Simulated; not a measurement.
Start of a relaxation of fcc Ag (0 0 1) on cubic KTaO3 (0 0 1) (film strained to the substrate, started from cuts of the bulks and a machine-learned relaxation; slabs K3Ta4O11 and Ag12, which can lie off the formulas), prepared with a machine-learned potential:

```yaml
crystal:
  lattice:
    - [4.02459, 0.00000, 0.00602]
    - [0.00000, 4.02459, -0.00232]
    - [1.71811, -0.01577, 29.69955]
  atoms:
    - { symbol: K, position: [0.94709, 0.99350, 0.12778] }
    - { symbol: Ta, position: [0.46591, 0.50328, 0.06287] }
    - { symbol: O, position: [0.99028, 0.48327, 0.05972] }
    - { symbol: O, position: [0.48773, 0.98040, 0.05967] }
    - { symbol: O, position: [0.45375, 0.48732, 0.12733] }
    - { symbol: K, position: [0.89243, 0.98931, 0.26393] }
    - { symbol: Ta, position: [0.42086, 0.48967, 0.19670] }
    - { symbol: O, position: [0.92279, 0.48879, 0.19520] }
    - { symbol: O, position: [0.42254, 0.98867, 0.19520] }
    - { symbol: O, position: [0.39289, 0.48942, 0.26391] }
    - { symbol: K, position: [0.83694, 0.98643, 0.40024] }
    - { symbol: Ta, position: [0.36453, 0.48920, 0.33118] }
    - { symbol: O, position: [0.86241, 0.48986, 0.33264] }
    - { symbol: O, position: [0.36225, 0.99032, 0.33262] }
    - { symbol: O, position: [0.33065, 0.49278, 0.40051] }
    - { symbol: Ta, position: [0.31893, 0.47708, 0.46499] }
    - { symbol: O, position: [0.79582, 0.49951, 0.46813] }
    - { symbol: O, position: [0.29740, 0.00120, 0.46824] }
    - { symbol: Ag, position: [0.22650, 0.34701, 0.65395] }
    - { symbol: Ag, position: [0.72653, 0.84708, 0.65395] }
    - { symbol: Ag, position: [0.75804, 0.34515, 0.58246] }
    - { symbol: Ag, position: [0.25787, 0.84495, 0.58245] }
    - { symbol: Ag, position: [0.16199, 0.34933, 0.80026] }
    - { symbol: Ag, position: [0.66199, 0.84932, 0.80026] }
    - { symbol: Ag, position: [0.69424, 0.34828, 0.72718] }
    - { symbol: Ag, position: [0.19426, 0.84829, 0.72719] }
    - { symbol: Ag, position: [0.09806, 0.35029, 0.94497] }
    - { symbol: Ag, position: [0.59798, 0.84998, 0.94508] }
    - { symbol: Ag, position: [0.62958, 0.35014, 0.87350] }
    - { symbol: Ag, position: [0.12960, 0.85017, 0.87349] }
```

All values below come from PBE (plane waves to 420 eV, PAW). Scalar-relativistic, without spin–orbit coupling; the runs are not spin-polarised. Its k-point mesh 8×8×1, Fermi–Dirac width 0.05 eV.

Held fixed: cell quantities a, b, gamma; free forces relaxed under 0.04 eV/Å.

Q: What does it relax into, and how much energy is released?

A: The energy falls by 0.404 eV, and the end has space group P1.

```yaml
crystal:
  lattice:
    - [4.02445, 0.00002, 0.03428]
    - [0.00001, 4.02459, -0.00427]
    - [1.92863, -0.03090, 28.35932]
  atoms:
    - { symbol: K, position: [0.97758, 0.93944, 0.12117] }
    - { symbol: Ta, position: [0.51390, 0.43208, 0.05248] }
    - { symbol: O, position: [0.01755, 0.44157, 0.04858] }
    - { symbol: O, position: [0.51744, 0.94381, 0.04829] }
    - { symbol: O, position: [0.47898, 0.44390, 0.11939] }
    - { symbol: K, position: [0.90099, 0.94377, 0.26394] }
    - { symbol: Ta, position: [0.43852, 0.44235, 0.19381] }
    - { symbol: O, position: [0.93948, 0.44327, 0.19205] }
    - { symbol: O, position: [0.43940, 0.94359, 0.19204] }
    - { symbol: O, position: [0.40070, 0.44466, 0.26384] }
    - { symbol: K, position: [0.82805, 0.94191, 0.40640] }
    - { symbol: Ta, position: [0.36392, 0.44402, 0.33417] }
    - { symbol: O, position: [0.86185, 0.44545, 0.33562] }
    - { symbol: O, position: [0.36228, 0.94593, 0.33563] }
    - { symbol: O, position: [0.32041, 0.44938, 0.40818] }
    - { symbol: Ta, position: [0.30110, 0.43172, 0.47529] }
    - { symbol: O, position: [0.78042, 0.45031, 0.47892] }
    - { symbol: O, position: [0.28245, 0.95233, 0.47920] }
    - { symbol: Ag, position: [0.22667, 0.41631, 0.64853] }
    - { symbol: Ag, position: [0.72525, 0.91696, 0.65032] }
    - { symbol: Ag, position: [0.76860, 0.41598, 0.57414] }
    - { symbol: Ag, position: [0.26597, 0.91302, 0.57391] }
    - { symbol: Ag, position: [0.14429, 0.41927, 0.80176] }
    - { symbol: Ag, position: [0.64396, 0.91926, 0.80235] }
    - { symbol: Ag, position: [0.68484, 0.41801, 0.72601] }
    - { symbol: Ag, position: [0.18503, 0.91792, 0.72541] }
    - { symbol: Ag, position: [0.06272, 0.42211, 0.95360] }
    - { symbol: Ag, position: [0.56295, 0.92064, 0.95381] }
    - { symbol: Ag, position: [0.60296, 0.42046, 0.87925] }
    - { symbol: Ag, position: [0.10360, 0.92057, 0.87748] }
```
